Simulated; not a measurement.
Consider CdS in the wurtzite structure (space group P6_3mc, No. 186; a = 4.197 Å, c = 6.830 Å).

(Cell as relaxed with PBE.)

Levels (PAW, earlier PAW set): PBE (420 eV, no spin-orbit coupling); r2SCAN (500 eV, no spin-orbit coupling).

Each level relaxes its own structure.

| base | PBE | r2SCAN |
|---|---|---|
| volume per atom | 26.04 Å³ | 25.41 Å³ |
| lattice parameter a | 419.7 pm | 416.4 pm |
| band gap | 1.11 eV | 1.63 eV |

It is then changed as follows: every S is replaced by P; the structure is relaxed again.

| quantity | PBE | r2SCAN |
|---|---|---|
| lattice parameter a | 392.0 pm | 385.0 pm |
| band gap | zero | zero |

PBE's lattice parameter a lies 7.0 pm above r2SCAN's (1.8 %); the two agree on the band gap. Neither level is exact; r2SCAN is the comparison here, not a measurement.

Stability against distortions was not tested. As relaxed here, CdP is a hypothetical phase, not in the database extracts checked. All final runs are without spin polarisation. CdP changed shape or symmetry markedly on relaxing and may have left the parent's structure type.
